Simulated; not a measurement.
ZnCu2SnSe4: element substitutions

The parent structure is ZnCu$_{2}$SnSe$_{4}$ (space group I-4, No. 82).

```cif
data_Cu2Se4SnZn
_chemical_formula_sum 'Cu2 Zn1 Sn1 Se4'
_space_group_name_H-M_alt 'P 1'
_space_group_IT_number 1
_cell_length_a 7.05845
_cell_length_b 7.05845
_cell_length_c 7.05845
_cell_angle_alpha 131.806
_cell_angle_beta 131.806
_cell_angle_gamma 70.535
loop_
_space_group_symop_operation_xyz
  'x, y, z'
loop_
_atom_site_label
_atom_site_type_symbol
_atom_site_fract_x
_atom_site_fract_y
_atom_site_fract_z
_atom_site_occupancy
Cu1 Cu 0.00000 0.00000 0.00000 1
Cu2 Cu 0.75000 0.25000 0.50000 1
Zn1 Zn 0.25000 0.75000 0.50000 1
Sn1 Sn 0.50000 0.50000 0.00000 1
Se1 Se 0.63874 0.62944 0.52864 1
Se2 Se 0.10081 0.11010 0.47136 1
Se3 Se 0.37056 0.89919 0.00930 1
Se4 Se 0.88990 0.36126 0.99070 1
```

Each row replaces one element on all its sites; cell and atoms are relaxed.

All numbers come from PBE (plane waves to 420 eV, PAW, no spin-orbit coupling).

Task: Only one of these has a band gap. Which?
A. Sn → Pt
B. Se → Br
C. Sn → Be

Result: B, Se → Br. Computed: Se → Br: 0.52 eV; Sn → Pt: zero; Sn → Be: zero

No phonon test of stability was made. As relaxed here, ZnCu2SnBr4, ZnCu2PtSe4 and BeZnCu2Se4 are hypothetical phases, not in the database extracts checked. No Hubbard U is applied. The final runs are not spin-polarised. ZnCu2SnBr4 changed shape or symmetry markedly on relaxing and may have left the parent's structure type. ZnCu2PtSe4 has a high density of states at the Fermi level and may be magnetic at this level. Gaps under 0.05 eV, about the width of the smearing, are given as zero. A zero or small gap of ZnCu2SnSe4 can be the functional's error rather than a property of the material.

The program is a code for electronic structure.
